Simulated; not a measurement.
Worked example: self-consistent single point of CuAgO2 (Pmm2, 4 atoms in the cell) in the unnamed code.

Level of theory: LDA (PW92), default PAW files made with PBE (plane waves; the unnamed code).

The change in words: lattice scaled by 0.98; basis.ecutrho_ratio: default → 2. Reference geometry:
```
CuAgO2
1.0
    2.80799     0.00000     0.00000
    0.00000     3.34383     0.00000
    0.00000     0.00000     5.38797
Cu Ag O
1 1 2
Direct
  0.50000   0.50000   0.50928
  0.00000   0.00000   0.00000
  0.00000   0.50000   0.27085
  0.00000   0.50000   0.72915
```

Reference input (self-consistent single point, DFT, LDA (PW92), plane waves, default PAW files made with PBE): basis.ecutwfc = 420 eV; kpoints.mp_grid.grid = 10 8 5; hamiltonian.xc = lda; hamiltonian.pseudopotentials = {kind: paw} (the program's default PAW files); scf.occupations.method = fermi_dirac; scf.occupations.width = 0.1 eV. This run's input differs from it in these lines:

Unnamed-code input:
```diff
@@ -2,5 +2,5 @@
   lattice:
-    - [2.807991, 0.000000, 0.000000]
-    - [0.000000, 3.343828, 0.000000]
-    - [0.000000, 0.000000, 5.387967]
+    - [2.751831, 0.000000, 0.000000]
+    - [0.000000, 3.276951, 0.000000]
+    - [0.000000, 0.000000, 5.280208]
   atoms:
@@ -12,2 +12,3 @@
   ecutwfc: 420.0
+  ecutrho_ratio: 2
 kpoints:
```

The program printed (abridged):

```
SCF iter   1: F=—  HF=-15120.876339 eV  |F-HF|=—  |Δ(HF+E_count)|=         —  Δρ=2.20e-2  dr2=1.82e-1  ethr=1.77e-3  ⟨swp⟩=5.3  Hψ=9981  notcnv=0
all-band conjugate gradients solve this SCF's bands
preconditioner: auto → LDOS
SCF iter   2: F=—  HF=-15120.889026 eV  |F-HF|=—  |Δ(HF+E_count)|=   1.27e-2  Δρ=2.63e-2  dr2=1.92e-1  ethr=3.64e-4  ⟨swp⟩=2.0  Hψ=5939  notcnv=0
   [... lines left out ...]
SCF iter   6: F=—  HF=-15120.824950 eV  |F-HF|=—  |Δ(HF+E_count)|=   2.99e-5  Δρ=3.15e-4  dr2=3.24e-5  ethr=3.34e-7  ⟨swp⟩=2.1  Hψ=3717  notcnv=0
SCF iter   7: F=—  HF=-15120.824953 eV  |F-HF|=—  |Δ(HF+E_count)|=   2.77e-6  Δρ=1.68e-4  dr2=9.51e-6  ethr=6.48e-8  ⟨swp⟩=1.0  Hψ=2724  notcnv=0
SCF iter   8: F=—  HF=-15120.824952 eV  |F-HF|=—  |Δ(HF+E_count)|=   1.19e-6  Δρ=2.99e-5  dr2=2.37e-7  ethr=1.90e-8  ⟨swp⟩=1.3  Hψ=2730  notcnv=0
SCF iter   9: F=-15120.824952 eV  HF=-15120.824952 eV  |F-HF|=1.60e-9  |Δ(HF+E_count)|=   2.70e-8  Δρ=4.99e-6  dr2=1.93e-9  ethr=2.00e-10  ⟨swp⟩=4.3  Hψ=8960  notcnv=0
SCF 1 converged in 9 iterations: F = -15120.824952 eV  dr2 = 1.93e-9
Free energy (F): -15120.824952 eV
Internal energy: -15120.761588 eV  (E = F + TS)
E sigma→0 (E₀):  -15120.793270 eV
Entropy (-TS):   -0.063364 eV (-15.841 meV/atom)
Fermi energy:    11.840246 eV
--- Forces (eV/Å), atoms counted from 1 ---
  atom   1  Cu     0.00000000     0.00000000    -1.37669341
  atom   2  Ag     0.00000000     0.00000000     0.16778293
  atom   3  O      0.00000000     0.00000000     0.09570590
  atom   4  O      0.00000000     0.00000000     1.11320518
--- Stress (GPa, compression-positive) ---
        7.593836       0.000000       0.000000
        0.000000       0.887648       0.000000
        0.000000       0.000000       4.209719
  P = ⅓ Tr σ = 4.2304 GPa (42.304 kbar)
  The stress holds the Pulay correction, which leaves out the density cutoff's part. Without it, at fixed plane waves, as pw.x and ABINIT print it …
settings of this run that can trade accuracy for cost: basis.ecutrho_ratio < 4. Do not mix this run's numbers with those of runs without the same settings …
```

The run converged in 9 iterations. Against the reference run the free energy falls by 13.8 meV/atom, the pressure goes from -6.04 to 4.23 GPa and the largest force goes from 1.165 to 1.377 eV/Å. These differences mix the compression with the error of the coarser density cutoff, so they don't measure the effect of compression alone; the small energy difference in particular can be largely a cutoff artefact. The full log also holds: “WARN basis.ecutrho_ratio = 2 (ecutrho = 840 eV) is below the records' recommended cutoff”.

The starting cell comes from a database of computed structures (which also holds hypothetical and non-ambient phases and stackings), without a prior relaxation at this level. Its lattice was rescaled by up to half a per cent. One atom was moved a little off its site on purpose. For this run, on top of that: lattice scaled by 0.98. Spin polarisation is off, so a magnetic state, if there is one, cannot be reached. Forces in this geometry exceed 1 eV/Å. The unnamed code's pressure includes its estimate of the finite-basis (Pulay) stress. Without the estimate this run gives 3.49 GPa. The density cutoff lies below the one recommended for these files. The run gives no clean gap (levels at the Fermi energy touch, overlap or are partly filled at this smearing), which alone does not show that the compound is a metal.
